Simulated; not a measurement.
Cell and atoms of amorphous silicon (Si64):

```xyz
64
Lattice="11.1254 0.0191 -0.2335 0.0191 10.8304 -0.4160 -0.2335 -0.4160 10.8663" Properties=species:S:1:pos:R:3 pbc="T T T"
Si     5.1928     4.3509     5.1689
Si     8.4622     8.8639     8.5613
Si     9.8009     5.5417     5.3371
Si     9.9272     2.2118     7.2790
Si     2.3141     3.6191     3.1856
Si     5.0504    -0.2355     7.4438
Si    -0.1262     5.3277     7.9013
Si     3.4895     5.2597     1.9320
Si     9.3525     2.7442     9.5161
Si     1.8713     6.7768     5.7286
Si     1.7351     9.8618     4.5275
Si     4.2766     2.2284     4.7162
Si     0.4708     2.5310    10.5629
Si     7.8639     6.7717     5.8641
Si     5.8594     0.8486     3.6554
Si     8.2037     0.8558     2.8865
Si     7.3401    -0.0344     8.2073
Si     6.3127     7.9503     9.2406
Si     7.2204     8.4096     4.1844
Si     4.9053     5.1597     7.4151
Si     9.1501     6.8518     0.2455
Si     3.8329     0.4703    10.6513
Si     5.5595     7.3986     6.9664
Si     7.4484     1.3329    10.1145
Si     2.5914     1.2122     3.3748
Si     0.9842     7.5245     7.8749
Si     7.3083     5.0361     7.5653
Si     0.2715     3.5448     1.9738
Si     5.3203    10.7536     1.0999
Si     1.9920     4.3373     5.4839
Si     8.7454    10.1966     4.1642
Si    10.4741     1.4525     2.5405
Si     9.1346     5.1017     9.1353
Si    10.8561     5.9130     1.6942
Si     6.0389     7.6450     2.2607
Si     2.6420     7.3803     9.9631
Si     3.4078     5.2468     9.2801
Si    10.6464     9.0757     4.8349
Si     5.0730     4.8811     0.1070
Si     4.8546     6.1596     3.6088
Si    -0.0006     6.8559     4.1541
Si     1.8024     6.8321     1.1438
Si     0.6134     1.3561     4.7595
Si     5.2566     2.3091     9.9892
Si     4.2773     9.2360     8.9614
Si     2.6766     2.5921     7.0404
Si     1.5618     3.8195     8.8349
Si    -0.0055     0.3005     6.9204
Si     0.3825    10.4497     1.0335
Si     1.3984     0.3429    10.6016
Si     6.7504     6.7032     0.2112
Si     6.8475     3.0529     6.3333
Si     9.5097     9.2672    -0.0946
Si     7.6533    10.7568     0.4258
Si     3.9611     7.8118     5.0817
Si     8.1646     1.0208     6.2405
Si     4.1548     8.7204     1.2108
Si    10.8763     3.4814     5.5162
Si     4.9870     2.2301     7.6040
Si     9.7657     7.9758     6.8028
Si     2.6271     0.1805     6.9181
Si     1.3064     9.9610     8.1122
Si     1.9865     9.0202     2.2062
Si     5.4082     9.7823     4.8143
```

These are PBE, scalar-relativistic without spin-orbit coupling (plane waves to 420 eV, PAW) values and carry that method's errors.

Preparation: random packing, a CHGNet melt and quench, and a DFT relaxation. The hot cell started wider than the set density and was brought back towards it in steps. It is the lowest in DFT energy of 2 quenches. It is a model cell: composition and starting density were chosen by hand, and all elements were melted together. No dispersion term was used. A short ab initio anneal came between quench and relaxation. Its density started from a set value of 2.28 and ended at 2.28 g/cm³. Cooling (nominally 58 K/ps over its main leg) ran many orders faster than in experiment, which tends to leave more defects and strain. Values belong to this one cell and scatter from quench to quench. The volume was held where the preparation left it and the shape relaxed, at a PBE pressure of -1.7 GPa (tension). Stress components on the final sampling reach 1.8 GPa. On a 2×2×2 Γ-centred mesh force components of up to 0.28 eV/Å stay, since the relaxation ran on one k-point at (1/4, 1/4, 1/4).

Neighbours within Si-Si 2.72 Å count as bonded.

### Question
Give the coordination numbers, mean bond lengths and angles.

### Answer

| Item | Result |
|---|---|
| Mean coordination of Si | 4.09 (2 with 3, 54 with 4, 8 with 5) |
| Mean Si-Si bond | 2.425 Å (spread 0.070 Å, 131 counted) |
| Bond angle at Si | mean 107.9°, spread 18.5° |

### Question
Which atoms depart from the most common coordination of their element?

### Answer
Si6 has 5 (Si64 2.38 Å, Si17 2.42 Å, Si59 2.47 Å, Si45 2.49 Å, Si61 2.51 Å); Si12 has 3 (Si15 2.35 Å, Si1 2.36 Å, Si25 2.38 Å); Si14 has 5 (Si3 2.35 Å, Si19 2.43 Å, Si60 2.44 Å, Si27 2.49 Å, Si23 2.63 Å); Si25 has 3 (Si12 2.38 Å, Si43 2.42 Å, Si5 2.43 Å; Si11 at 2.83 Å just beyond); Si26 has 5 (Si10 2.44 Å, Si7 2.46 Å, Si62 2.47 Å, Si60 2.53 Å, Si36 2.67 Å); Si36 has 5 (Si37 2.37 Å, Si42 2.50 Å, Si57 2.64 Å, Si45 2.67 Å, Si26 2.67 Å); Si38 has 5 (Si31 2.31 Å, Si11 2.42 Å, Si60 2.42 Å, Si41 2.43 Å, Si48 2.57 Å); Si43 has 5 (Si32 2.36 Å, Si25 2.42 Å, Si58 2.48 Å, Si48 2.48 Å, Si11 2.58 Å); Si48 has 5 (Si4 2.31 Å, Si62 2.37 Å, Si43 2.48 Å, Si38 2.57 Å, Si61 2.64 Å); Si61 has 5 (Si62 2.34 Å, Si46 2.42 Å, Si11 2.46 Å, Si6 2.51 Å, Si48 2.64 Å).

### Question
What Bader charges do the atoms carry, from a run on one k-point at (1/4, 1/4, 1/4)?

### Answer
Means (range): Si +0.00 e (-0.10 to +0.07).
| atom | charge (e) |
|---|---|
| Si1 | +0.01 |
| Si2 | +0.02 |
| Si3 | -0.07 |
| Si4 | -0.04 |
| Si5 | +0.00 |
| Si6 | -0.04 |
| Si7 | +0.01 |
| Si8 | +0.02 |
| Si9 | +0.02 |
| Si10 | +0.02 |
| Si11 | +0.02 |
| Si12 | -0.01 |
| Si13 | +0.02 |
| Si14 | -0.08 |
| Si15 | -0.01 |
| Si16 | +0.01 |
| Si17 | -0.02 |
| Si18 | -0.01 |
| Si19 | +0.01 |
| Si20 | -0.10 |
| Si21 | +0.05 |
| Si22 | -0.02 |
| Si23 | -0.03 |
| Si24 | -0.01 |
| Si25 | +0.04 |
| Si26 | +0.05 |
| Si27 | -0.00 |
| Si28 | -0.01 |
| Si29 | +0.01 |
| Si30 | +0.02 |
| Si31 | +0.02 |
| Si32 | +0.01 |
| Si33 | +0.01 |
| Si34 | +0.03 |
| Si35 | -0.00 |
| Si36 | +0.02 |
| Si37 | +0.04 |
| Si38 | +0.05 |
| Si39 | +0.04 |
| Si40 | -0.04 |
| Si41 | -0.04 |
| Si42 | -0.01 |
| Si43 | -0.07 |
| Si44 | +0.03 |
| Si45 | +0.03 |
| Si46 | +0.03 |
| Si47 | +0.00 |
| Si48 | -0.09 |
| Si49 | +0.03 |
| Si50 | +0.07 |
| Si51 | +0.03 |
| Si52 | +0.04 |
| Si53 | +0.00 |
| Si54 | -0.01 |
| Si55 | -0.01 |
| Si56 | -0.07 |
| Si57 | -0.01 |
| Si58 | +0.01 |
| Si59 | -0.03 |
| Si60 | -0.05 |
| Si61 | +0.05 |
| Si62 | -0.01 |
| Si63 | +0.00 |
| Si64 | +0.01 |
